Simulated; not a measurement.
Input and output of a self-consistent single point for a (110) slab of CsO2 (cut from a parent of space group no. 139; 12 atoms in the cell) (unnamed code).

Method of the run: PBEsol, default PAW files made with PBE (plane waves; the unnamed code).

```
CsO2
1.0
    4.77701     0.00000     0.00000
   -4.01346     4.71560     0.00000
    0.00000     0.00000    23.28838
Cs O
4 8
Direct
  0.00000   0.50000   0.30058
  0.00000   0.00000   0.43352
  0.00000   0.50000   0.56647
  0.00000   0.00000   0.69942
  0.81532   0.90766   0.30058
  0.18468   0.09234   0.30058
  0.81532   0.40766   0.43352
  0.18468   0.59234   0.43352
  0.81532   0.90766   0.56647
  0.18468   0.09234   0.56647
  0.81532   0.40766   0.69942
  0.18468   0.59234   0.69942
```

Reference input (self-consistent single point, DFT, PBEsol, plane waves, default PAW files made with PBE): basis.ecutwfc = 30.9 Ry; kpoints.mp_grid.grid = 4 4 1; hamiltonian.xc = pbesol; hamiltonian.pseudopotentials = {kind: paw} (the program's default PAW files); scf.occupations.method = fermi_dirac; scf.occupations.width = 0.0073 Ry. This run's input differs from it in these lines:

Unnamed-code input:
```diff
@@ -20,3 +20,3 @@
 basis:
-  ecutwfc: 30.9 Ry
+  ecutwfc: 46.3 Ry
 kpoints:
```

Output (repeated stretches shortened):

```
SCF iter   1: F=—  HF=-26819.816365 eV  |F-HF|=—  |Δ(HF+E_count)|=         —  Δρ=1.39e-2  dr2=2.49e0  ethr=1.77e-3  ⟨swp⟩=9.4  Hψ=1945  notcnv=0  defer=11
all-band conjugate gradients solve this SCF's bands
preconditioner: auto → LDOS
SCF iter   2: F=—  HF=-26819.722548 eV  |F-HF|=—  |Δ(HF+E_count)|=   9.38e-2  Δρ=2.91e-3  dr2=5.60e-2  ethr=1.77e-3  ⟨swp⟩=2.4  Hψ=500  notcnv=0  defer=20
   [... lines left out ...]
SCF iter   6: F=—  HF=-26819.736951 eV  |F-HF|=—  |Δ(HF+E_count)|=   1.14e-4  Δρ=7.32e-5  dr2=3.61e-5  ethr=4.28e-7  ⟨swp⟩=2.3  Hψ=614  notcnv=0  defer=20
SCF iter   7: F=—  HF=-26819.737075 eV  |F-HF|=—  |Δ(HF+E_count)|=   1.23e-4  Δρ=2.21e-5  dr2=3.35e-6  ethr=4.29e-8  ⟨swp⟩=2.1  Hψ=615  notcnv=0  defer=20
SCF iter   8: F=—  HF=-26819.737079 eV  |F-HF|=—  |Δ(HF+E_count)|=   4.66e-6  Δρ=9.52e-6  dr2=2.52e-7  ethr=3.99e-9  ⟨swp⟩=1.4  Hψ=364  notcnv=0  defer=20
SCF iter   9: F=-26819.737079 eV  HF=-26819.737079 eV  |F-HF|=1.05e-7  |Δ(HF+E_count)|=   4.45e-8  Δρ=4.71e-6  dr2=6.35e-8  ethr=1.19e-10  ⟨swp⟩=18.1  Hψ=2106  notcnv=0
SCF 1 converged in 9 iterations: F = -26819.737079 eV  dr2 = 6.35e-8
Free energy (F): -26819.737079 eV
Internal energy: -26819.039711 eV  (E = F + TS)
E sigma→0 (E₀):  -26819.388395 eV
Entropy (-TS):   -0.697368 eV (-58.114 meV/atom)
Fermi energy:    0.579377 eV
--- Forces (eV/Å), atoms counted from 1 ---
  atom   1  Cs     0.00000000     0.00000000     0.12171461
  atom   2  Cs     0.00000000     0.00000000     0.03218785
  atom   3  Cs     0.00000000     0.00000000    -0.03218785
  atom   4  Cs     0.00000000    -0.00000000    -0.12171461
  atom   5  O      0.53469718     0.45508296     0.02951599
  atom   6  O     -0.53469718    -0.45508296     0.02951599
  atom   7  O      0.34615434     0.29461338    -0.05528729
  atom   8  O     -0.34615434    -0.29461338    -0.05528729
   [... lines left out ...]
  atom  12  O     -0.53469718    -0.45508296    -0.02951599
--- Stress (GPa, compression-positive) ---
       -1.217790      -0.437892       0.000000
       -0.437892      -1.075983       0.000000
        0.000000       0.000000      -0.438804
  P = ⅓ Tr σ = -0.9109 GPa (-9.109 kbar)
  The stress holds the Pulay correction. Without it, at fixed plane waves, as pw.x and ABINIT print it: P = -0.9168 GPa
```

The run converged in 9 iterations. Against the reference run the free energy drops by 5.2 meV/atom and the largest force moves little (0.695 to 0.703 eV/Å).

The starting cell comes from a database of computed structures (which also holds hypothetical and non-ambient phases and stackings), without a prior relaxation at this level. The slab is cut from that crystal, and its faces are unrelaxed. Its lattice was rescaled by up to half a per cent. Spin polarisation is off, though CsO2 is a superoxide whose O2⁻ ions each carry an unpaired electron, in the bulk as well as at the faces. The energy, the forces and the missing gap are thus those of a non-magnetic metallic state, not of the magnetic ground state.
